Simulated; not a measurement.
Band offsets of GaP less Si at a (110) junction, both in the zinc blende type on the lattice of Si, plain interfaces, from a 7/7 superlattice relaxed at PBE. Every level ran on that geometry; hybrids on coarser meshes.

Values marked by level come from PBE (plane waves to 420 eV, PAW); r2SCAN (plane waves to 500 eV, PAW); HSE06 (plane waves to 420 eV, PAW); HSE06 with spin-orbit coupling (plane waves to 420 eV, PAW). Geometries and values that name no level are of the first. Values not marked SOC have no spin–orbit coupling; PBE gaps are too small against experiment. Its k-point mesh 6×5×1, Fermi–Dirac width 0.01 eV. HSE06 ran on meshes of its own (5×4×5, 4×3×1, 4×3×4); its edges and gaps are taken over the mesh and over extra points off it, mostly where PBE has its edges.

```
level                     valence offset (eV)  conduction offset (eV)  alignment
------------------------  -------------------  ----------------------  ---------
PBE                                     -0.29                   +0.64     type I
r2SCAN                                  -0.34                   +0.68     type I
HSE06 edges, PBE line-up                  ___                     ___        ___
HSE06                                     ___                     ___          –
HSE06+SOC                                 ___                     ___        ___
```

Fill in the missing entries.


- HSE06 edges, PBE line-up, valence offset (eV): -0.39
- HSE06 edges, PBE line-up, conduction offset (eV): +0.71
- HSE06 edges, PBE line-up, alignment: type I
- HSE06, valence offset (eV): -0.38
- HSE06, conduction offset (eV): +0.72
- HSE06+SOC, valence offset (eV): -0.36
- HSE06+SOC, conduction offset (eV): +0.71
- HSE06+SOC, alignment: type I

Against the last row, PBE's valence offset differs by +0.07 eV and its conduction offset by -0.07 eV (PBE less that row).
